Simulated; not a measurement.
The starting structures come from a database of crystals and need not be the phases stable at ambient conditions.

 Where the default PAW files enter, the runs use the earlier of the program's two default sets.

By LDA and PBEsol, the system below comes out a metal.

Input:

```
CELL_PARAMETERS angstrom
      4.12294     0.00000     0.00000
      0.00000     5.13888     0.00000
      2.06147     0.00000     3.57057
ATOMIC_POSITIONS crystal
  Ba 0.00000 0.00000 0.00000
  Si 0.66667 0.50000 0.66667
  Si 0.33333 0.50000 0.33333
```

Space group of this cell: P6/mmm. The cell is taken as given; by PBEsol its mean pressure is -1.9 GPa.

The current runs along the normal of the first two printed vectors, the (100) plane. All runs by the program, plane waves and PAW, without spin-orbit coupling; the base is PBEsol.

| run | mean pressure (GPa) | G/A, both spins (10¹⁵ S/m²) |
|---|---|---|
| base | -1.9 | 0.71 |
| all lengths scaled by 0.98 | 1.2 | … |
| all lengths scaled by 1.02 | -4.3 | 0.72 |
| lda in place of pbesol | -3.3 | 0.72 |
| lengths across the current scaled by 0.98, ions clamped | 0.2 | 0.73 |
| lengths across the current scaled by 1.02, ions clamped | -3.6 | … |
| lengths along the current scaled by 0.97, ions clamped | -0.3 | 0.65 |
| lengths along the current scaled by 1.03, ions clamped | -3.2 | 0.76 |

What belongs in the gaps?


- all lengths scaled by 0.98, G/A, both spins (10¹⁵ S/m²): 0.68
- lengths across the current scaled by 1.02, ions clamped, G/A, both spins (10¹⁵ S/m²): 0.69
